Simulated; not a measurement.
(MgO)6/(ZnO)6 wurtzite (0001) superlattice on GaN +3.0% (MgO held in this type, which need not be the stable form)

A (0001) superlattice of 6 layers of MgO and 6 of ZnO (both in the wurtzite type), in-plane lattice that of GaN strained by +3 %; the cell holds Mg6O12Zn6 (MgO held in this type, which need not be the stable form). Offsets are the edge of ZnO less that of MgO.

Levels used, each named beside its values: PBE (plane waves to 420 eV, PAW); HSE06 (plane waves to 420 eV, PAW); HSE06 with spin-orbit coupling (plane waves to 420 eV, PAW). Geometries and values that name no level are of the first. Values not marked SOC have no spin–orbit coupling; PBE gaps are too small against experiment. Its k-point mesh 9×9×1, Fermi–Dirac width 0.01 eV. HSE06 ran on meshes of its own (6×6×1, 9×9×4); its edges and gaps are taken over the mesh and over extra points off it, mostly where PBE has its edges.

| Property | Value |
|---|---|
| period | 31.11 Å |
| in-plane lattice vector | 3.315 Å |
| strain of bulk ZnO held on this lattice, in plane and along the normal | +1.07 %, then -1.00 % |
| PBE gap of the superlattice over the mesh and listed points off it | 1.05 eV |
| slope of the mean potential energy in MgO | +3.2 MV/cm × e |
| slope of the mean potential energy in ZnO | -2.9 MV/cm × e |
| HSE06 gap of the superlattice over the mesh and listed points off it | 2.62 eV |
| HSE06+SOC gap of the superlattice over the mesh and listed points off it | 2.61 eV |
| valence offset, ZnO less MgO (PBE) | +0.78 eV |
| valence offset, ZnO less MgO (HSE06 edges on the PBE line-up) | +0.76 eV |
| conduction offset, ZnO less MgO (HSE06 edges on the PBE line-up) | -1.82 eV |
| alignment (HSE06 edges on the PBE line-up) | type I (straddling) |

```yaml
crystal:
  lattice:
    - [3.31469, 0.00000, 0.00000]
    - [-1.65734, 2.87060, 0.00000]
    - [0.00000, 0.00000, 31.11382]
  atoms:
    - { symbol: Mg, position: [0.33333, 0.66667, 0.99630] }
    - { symbol: O, position: [0.33333, 0.66667, 0.06070] }
    - { symbol: Mg, position: [0.66667, 0.33333, 0.07903] }
    - { symbol: O, position: [0.66667, 0.33333, 0.14335] }
    - { symbol: Mg, position: [0.33333, 0.66667, 0.16168] }
    - { symbol: O, position: [0.33333, 0.66667, 0.22600] }
    - { symbol: Mg, position: [0.66667, 0.33333, 0.24434] }
    - { symbol: O, position: [0.66667, 0.33333, 0.30866] }
    - { symbol: Mg, position: [0.33333, 0.66667, 0.32701] }
    - { symbol: O, position: [0.33333, 0.66667, 0.39132] }
    - { symbol: Mg, position: [0.66667, 0.33333, 0.40990] }
    - { symbol: O, position: [0.66667, 0.33333, 0.47452] }
    - { symbol: Zn, position: [0.33333, 0.66667, 0.49416] }
    - { symbol: O, position: [0.33333, 0.66667, 0.55908] }
    - { symbol: Zn, position: [0.66667, 0.33333, 0.57814] }
    - { symbol: O, position: [0.66667, 0.33333, 0.64315] }
    - { symbol: Zn, position: [0.33333, 0.66667, 0.66221] }
    - { symbol: O, position: [0.33333, 0.66667, 0.72724] }
    - { symbol: Zn, position: [0.66667, 0.33333, 0.74627] }
    - { symbol: O, position: [0.66667, 0.33333, 0.81131] }
    - { symbol: Zn, position: [0.33333, 0.66667, 0.83030] }
    - { symbol: O, position: [0.33333, 0.66667, 0.89536] }
    - { symbol: Zn, position: [0.66667, 0.33333, 0.91437] }
    - { symbol: O, position: [0.66667, 0.33333, 0.97912] }
```
